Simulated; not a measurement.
**By hand: energy of one form of GaAs over another**

Consider the energy of one form of GaAs over another. The value is E(A) − E(B), in meV per atom.

A: GaAs (rock salt, Fm-3m), 2 atoms in the cell; this is a structure built by hand that this text hasn't matched to a measured one.
```
GaAs
1.0
    0.00000     2.69688     2.69688
    2.69688     0.00000     2.69688
    2.69688     2.69688     0.00000
Ga As
1 1
Direct
  0.00000   0.00000   0.00000
  0.50000   0.50000   0.50000
```

B: GaAs (wurtzite, P6₃mc), 4 atoms in the cell; this is a cell whose start was taken from, or built on, an entry of a structure database, and that this text hasn't matched to a measured one.
```
CELL_PARAMETERS angstrom
      4.04925     0.00000     0.00000
     -2.02462     3.50675     0.00000
      0.00000     0.00000     6.67338
ATOMIC_POSITIONS crystal
  Ga 0.33333 0.66667 0.99992
  Ga 0.66667 0.33333 0.49992
  As 0.33333 0.66667 0.37408
  As 0.66667 0.33333 0.87408
```

The program with PAW potentials; structures come from PBE relaxations, nuclei static, no net charge. The program runs with its default PAW set. Other levels take these structures. The lattices are those relaxed with PBE, so at other levels the solids can be strained. A dispersion term (D3(BJ), or D4 for r2SCAN) was computed beside these levels and is taken off wherever the name lacks it. No phonons were computed, so the higher form may be unstable once its symmetry is let go.

Total energies of the cells in eV, at zero smearing width. They compare only within one column; the weights balance every element.

```tsv
cell	atoms	weight	r2SCAN
A: GaAs (rock salt)	2	+2	-8654.90444
B: GaAs (wurtzite)	4	−1	-17311.43644
```

r2SCAN: 2 × (-8654.90444) − (-17311.43644) = 1.628 eV; dividing by 4 atoms gives 407 meV/atom.

What follows from the r2SCAN value: Against the thermal energy at 300 K, k_BT = 25.9 meV, the difference of 406.9 meV per atom is 16 k_BT. To turn the order at 1000 K, where k_BT = 86.2 meV, the higher one would need 4.7 k_B per atom more entropy.
